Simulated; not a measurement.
```yaml
crystal:
  lattice:
    - [3.20406, 0.00000, 0.00000]
    - [-1.60203, 2.77480, 0.00000]
    - [0.00000, 0.00000, 28.02030]
  atoms:
    - { symbol: Hf, position: [0.00000, 0.00000, 0.00103] }
    - { symbol: Hf, position: [0.33333, 0.66667, 0.09197] }
    - { symbol: Hf, position: [0.00000, 0.00000, 0.18293] }
    - { symbol: Hf, position: [0.33333, 0.66667, 0.27325] }
    - { symbol: Hf, position: [0.00000, 0.00000, 0.36386] }
    - { symbol: Hf, position: [0.33333, 0.66667, 0.45432] }
    - { symbol: Hf, position: [0.00000, 0.00000, 0.54493] }
    - { symbol: Hf, position: [0.33333, 0.66667, 0.63525] }
    - { symbol: Hf, position: [0.00000, 0.00000, 0.72621] }
    - { symbol: Hf, position: [0.33333, 0.66667, 0.81715] }
    - { symbol: Hf, position: [0.66667, 0.33333, 0.90909] }
```

All values below come from PBE (plane waves to 420 eV, PAW). Scalar-relativistic, without spin–orbit coupling. Its k-point mesh 27×27×4, Fermi–Dirac width 0.1 eV.

### Question
This stack holds a planar fault. Which, and at what energy?

### Answer
1 × E fault in 2H of Hf, layers chhhhhhhhcc; about 430 mJ/m² each.
